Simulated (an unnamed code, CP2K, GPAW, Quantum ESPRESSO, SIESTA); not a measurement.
## One structure in several programs: FeAl (P1, 2 atoms in the cell)

Self-consistent single point, at a second geometry (atoms moved at random). First geometry:

```xyz
2
Lattice="2.9100 0.0000 0.0000 0.0000 2.9100 0.0000 0.0000 0.0000 2.9100" Properties=species:S:1:pos:R:3 pbc="T T T"
Al     1.4550     1.4550     1.4550
Fe     0.0000     0.0000     0.0000
```

Second geometry:
```
CELL_PARAMETERS angstrom
      2.91000     0.00000     0.00000
      0.00000     2.91000     0.00000
      0.00000     0.00000     2.91000
ATOMIC_POSITIONS crystal
  Al 0.48929 0.51222 0.50729
  Fe 0.01071 0.98778 0.99271
```

Shared settings, as the unnamed code writes them: kpoints.mp_grid.grid = 11 11 11; scf.occupations.method = fermi_dirac; scf.occupations.width = 0.1 eV. Potentials and cutoffs stand in the table.

```tsv
code	model	ΔF from the first geometry (meV/atom)	pressure (GPa)	largest force (eV/Å)	cutoff
CP2K	PBE, GPW, DZVP-MOLOPT-SR-GTH basis, GTH-PBE potentials (GTH_POTENTIALS)	18.3	-6.47	0.743	grid 600 Ry
SIESTA	GGA PBE, numerical atomic orbitals TZP, PseudoDojo PBE standard norm-conserving potentials (rewritten from UPF to PSML)	19.8	-7.26	0.767	grid 350 Ry
GPAW	PBE, GPAW PAW datasets PBE (gpaw-data 1.0.1)	19.5	-4.70	0.758	850 eV
unnamed code	PBE, default PAW files	18.9	-5.96	0.736	default
Quantum ESPRESSO	PBE, PSlibrary ultrasoft (PBE) pseudopotentials	19.1	-5.93	0.746	55 Ry
```

On the unnamed code's run: spin polarisation is off.

The spread over the programs that give each value: ΔF from the first geometry within 1.5 meV/atom; pressure within 2.56 GPa; largest force within 0.031 eV/Å.

CP2K and SIESTA use small atom-centred bases, whose incompleteness enters pressures, forces and empty levels differently from a plane-wave cutoff. The unnamed code's pressure is given at a fixed set of plane waves, as the other plane-wave codes print theirs; with its correction for the finite basis it is -5.89 GPa. In the pressure, SIESTA (by 1.33) and GPAW (by 1.23) lie more than 1 GPa from the median of the plane-wave programs.

The starting cell has typed, rounded lattice constants, without a prior relaxation at this level. For this run, on top of that: atoms moved at random.

Keys are those of the unnamed code.
